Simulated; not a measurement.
# Response to strain in InSb

The reference is InSb in the zinc blende structure (space group F-43m, No. 216).

```
CELL_PARAMETERS angstrom
      0.00000     3.31757     3.31757
      3.31757     0.00000     3.31757
      3.31757     3.31757     0.00000
ATOMIC_POSITIONS crystal
  In 0.00000 0.00000 0.00000
  Sb 0.25000 0.25000 0.25000
```

Cartesian axes are those of the cell as printed.

Strains are applied to the cell and any free atomic positions relax; under biaxial strain the out-of-plane vector relaxes too.

All numbers come from PBE, no spin-orbit coupling.

Notes on the quantities. energy relative to the base: free energy F; pressure: mean of the normal stresses, compression positive.

| case | energy relative to the base | pressure | shortest interatomic distance |
|---|---|---|---|
| base | 0 meV/atom | 0.0 GPa | 2.873 Å |
| biaxial strain −2.50 %, plane normal [111], relaxed out of plane | +12 meV/atom | 1.5 GPa | 2.832 Å |
| biaxial strain −2.08 %, plane normal [111], relaxed out of plane | +8.2 meV/atom | 1.2 GPa | 2.838 Å |
| biaxial strain −1.67 %, plane normal [111], relaxed out of plane | +5.2 meV/atom | 0.9 GPa | 2.845 Å |
| biaxial strain −1.25 %, plane normal [111], relaxed out of plane | +2.9 meV/atom | 0.7 GPa | 2.852 Å |
| biaxial strain −0.83 %, plane normal [111], relaxed out of plane | +1.3 meV/atom | 0.5 GPa | 2.859 Å |
| biaxial strain −0.42 %, plane normal [111], relaxed out of plane | +0.3 meV/atom | 0.2 GPa | 2.866 Å |
| biaxial strain +1.25 %, plane normal [111], relaxed out of plane | +2.8 meV/atom | -0.6 GPa | 2.877 Å |
| biaxial strain +1.67 %, plane normal [111], relaxed out of plane | +4.9 meV/atom | -0.8 GPa | 2.877 Å |
| biaxial strain +2.08 %, plane normal [111], relaxed out of plane | +7.5 meV/atom | -1.0 GPa | 2.878 Å |

Whether these cells are dynamically stable was not tested. All final runs are without spin polarisation.
